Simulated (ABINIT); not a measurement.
Input and output of a self-consistent single point for GaN (P6_3mc, 4 atoms in the cell) (ABINIT).

Level of theory: PBE, PAW (JTH v2.0 PBE PAW) (plane waves; ABINIT).

The change in words: lattice scaled by 0.98. Reference geometry:
```xyz
4
Lattice="3.1376 0.0000 0.0000 -1.5688 2.7172 0.0000 0.0000 0.0000 5.1088" Properties=species:S:1:pos:R:3 pbc="T T T"
Ga     1.5688     0.9057     2.5497
Ga     0.0000     1.8115     5.1041
N      1.5688     0.9057     4.4749
N      0.0000     1.8115     1.9205
```

Reference input (self-consistent single point, DFT, PBE, plane waves, PAW (JTH v2.0 PBE PAW)): pseudos = [Ga.GGA_PBE-JTH.xml, N.GGA_PBE-JTH.xml]; ecut = 26 Ha; pawecutdg = 52 Ha; pawxcdev = 0; ixc = 11; occopt = 3; tsmear = 0.05 eV; ngkpt = 6 6 4; nshiftk = 1; shiftk = 0 0 0; potentials = JTH v2.0 PBE PAW; nband = 24. This run's input differs from it in these lines:

```diff
@@ -5,5 +5,5 @@
 rprim
-         5.9291821051   -0.0000000216    0.0000000000
-        -2.9645910338    5.1348223375    0.0000000000
-         0.0000000000    0.0000000000    9.6541629056
+         5.8105978216    0.0000000224    0.0000000000
+        -2.9052989302    5.0321253135    0.0000000000
+         0.0000000000    0.0000000000    9.4610801388
 natom 4
@@ -13,6 +13,6 @@
 xcart
-         1.5687940280    0.9057436467    2.5496814380
-         0.0000000066    1.8114873049    5.1040629380
-         1.5687940280    0.9057436467    4.4748676870
-         0.0000000066    1.8114873049    1.9204861870
+         1.5374179710    0.8876286873    2.4986879390
+        -0.0000000068    1.7752573628    5.0019819390
+         1.5374179710    0.8876286873    4.3853705610
+        -0.0000000068    1.7752573628    1.8820765610
       Angstrom
```

Output (repeated stretches shortened):

```
--- !BeginCycle
solver: {iscf: 17, nstep: 60, nline: 4, wfoptalg: 10, }
tolerances: {tolvrs: 1.00E-12, }
...

     iter   Etot(hartree)      deltaE(h)  residm     nres2
 ETOT  1  -177.51636323009    -1.775E+02 6.792E-01 4.682E+01
 ETOT  2  -178.26022993558    -7.439E-01 1.724E-02 5.534E+00
 ETOT  3  -178.25781509235     2.415E-03 1.765E-02 6.782E-01
 ETOT  4  -178.25821631976    -4.012E-04 1.794E-03 1.803E-02
 ETOT  5  -178.25829491262    -7.859E-05 4.879E-04 5.686E-03
   [... 6 lines left out ...]
 ETOT 12  -178.25832923929    -5.764E-11 9.499E-06 2.147E-09
 ETOT 13  -178.25832923928     1.592E-12 1.904E-05 1.178E-10
 ETOT 14  -178.25832923928     3.126E-13 6.246E-06 4.537E-12
 ETOT 15  -178.25832923928    -4.263E-13 1.372E-05 9.772E-13
 At SCF step   15       nres2   =  9.77E-13 < tolvrs=  1.00E-12 =>converged.

 Cartesian components of stress tensor (hartree/bohr^3)
  sigma(1 1)= -1.11548006E-03  sigma(3 2)=  0.00000000E+00
  sigma(2 2)= -1.11548006E-03  sigma(3 1)=  0.00000000E+00
  sigma(3 3)= -1.11041877E-03  sigma(2 1)=  4.92074093E-15

 ----iterations are completed or convergence reached----

 reduced coordinates (array xred) for    4 atoms
       0.666666668847      0.333333335506      0.499080004363
       0.333333335514      0.666666668840      0.999080004363
       0.666666668847      0.333333335506      0.875920003840
       0.333333335514      0.666666668840      0.375920003840
 cartesian forces (eV/Angstrom) at end:
    1     -0.00000000000000    -0.00000000000000     0.03251247504565
   [... lines left out ...]
 Fermi (or HOMO) energy (eV) =   8.37845   Average Vxc (eV)= -11.23537
   [... lines left out ...]
'-kT*entropy'       : -1.17183636938941E-14
total_energy        : -1.78258329258864E+02
total_energy_eV     : -4.85065582370523E+03
...

-Cartesian components of stress tensor (GPa)         [Pressure=  3.2769E+01 GPa]
- sigma(1 1)= -3.28185508E+01  sigma(3 2)=  0.00000000E+00
- sigma(2 2)= -3.28185508E+01  sigma(3 1)=  0.00000000E+00
- sigma(3 3)= -3.26696427E+01  sigma(2 1)=  1.44773172E-10

 Calculation completed.
```

The run converged in 15 iterations. Against the reference run the free energy goes up by 97.0 meV/atom, the pressure goes from 16.26 to 32.77 GPa, the largest force goes from 0.019 to 0.033 eV/Å and the gap on the mesh goes from 2.217 to 2.618 eV.

The starting cell comes from a database of computed structures (which also holds hypothetical and non-ambient phases and stackings), without a prior relaxation at this level. Its lattice was rescaled by a random factor within 2.5 % of one. For this run, on top of that: lattice scaled by 0.98. With a pressure of about 33 GPa the cell is away from its equilibrium volume at this level.

Cost on one core of a shared machine: roughly 2 min.
